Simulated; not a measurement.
# The (100) surface of rock-salt TiN in its 1x1 cell (cut with top plane N + Ti, bottom plane N + Ti)

Calculation: PBE (plane waves to 420 eV, PAW).

Slab: 8 atoms, N4Ti4, 6.4 Å thick at the start (thin: gaps and levels are the slab's own); k 10x10x1, smearing 0.1 eV, dipole-corrected; all atoms relaxed; held to the start's symmetry, so lower structures may exist; no spin, no spin-orbit, no U.

* **work function of the top face**: 2.82 eV
* **energy released by relaxation**: 0.32 eV
* **cost**: around 2.0 core-minutes (rough)
